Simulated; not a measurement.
A structure of (LiBr)7/(NaCl)7 rock salt (110) superlattice on LiBr off equilibrium:

```xyz
28
Lattice="3.8962 0.0000 0.0000 0.0000 5.5100 0.0000 0.0000 0.0000 28.0725" Properties=species:S:1:pos:R:3 pbc="T T T"
Li     0.0000     0.0000     0.0000
Br     0.0000     2.7550     0.0000
Li     1.9481     2.7550     1.9481
Br     1.9481     0.0000     1.9481
Li     0.0000     0.0000     3.8962
Br     0.0000     2.7550     3.8962
Li     1.9481     2.7550     5.8442
Br     1.9481     0.0000     5.8442
Li     0.0000     0.0000     7.7923
Br     0.0000     2.7550     7.7923
Li     1.9481     2.7550     9.7404
Br     1.9481     0.0000     9.7404
Li     0.0000     0.0000    11.6885
Br     0.0000     2.7550    11.6885
Na     1.9481     2.7550    13.6936
Cl     1.9481     0.0000    13.6936
Na     0.0000     0.0000    15.7559
Cl     0.0000     2.7550    15.7559
Na     1.9481     2.7550    17.8182
Cl     1.9481     0.0000    17.8182
Na     0.0000     0.0000    19.8805
Cl     0.0000     2.7550    19.8805
Na     1.9481     2.7550    21.9428
Cl     1.9481     0.0000    21.9428
Na     0.0000     0.0000    24.0050
Cl     0.0000     2.7550    24.0050
Na     1.9481     2.7550    26.0673
Cl     1.9481     0.0000    26.0673
```

The numbers are results of PBE (plane waves to 420 eV, PAW), not measurements. No spin–orbit coupling. Its k-point mesh 6×5×1, Fermi–Dirac width 0.01 eV.

Question: What forces act on the atoms (eV/Å, in the order given), and what is the pressure?

Answer: 
```tsv
atom	Fx	Fy	Fz
Li1	0.000	0.000	-0.179
Br2	0.000	0.000	0.420
Li3	0.000	0.000	-0.021
Br4	0.000	0.000	-0.046
Li5	0.000	0.000	0.002
Br6	0.000	0.000	0.004
Li7	0.000	0.000	0.000
Br8	0.000	0.000	0.000
Li9	0.000	0.000	-0.002
Br10	0.000	0.000	-0.004
Li11	0.000	0.000	0.021
Br12	0.000	0.000	0.046
Li13	0.000	0.000	0.179
Br14	0.000	0.000	-0.420
Na15	0.000	0.000	0.392
Cl16	0.000	0.000	-0.243
Na17	0.000	0.000	0.006
Cl18	0.000	0.000	0.022
Na19	0.000	0.000	-0.001
Cl20	0.000	0.000	-0.002
Na21	0.000	0.000	0.000
Cl22	0.000	0.000	0.000
Na23	0.000	0.000	0.001
Cl24	0.000	0.000	0.002
Na25	0.000	0.000	-0.006
Cl26	0.000	0.000	-0.022
Na27	0.000	0.000	-0.392
Cl28	0.000	0.000	0.243
```

Pressure: 0.71 GPa.
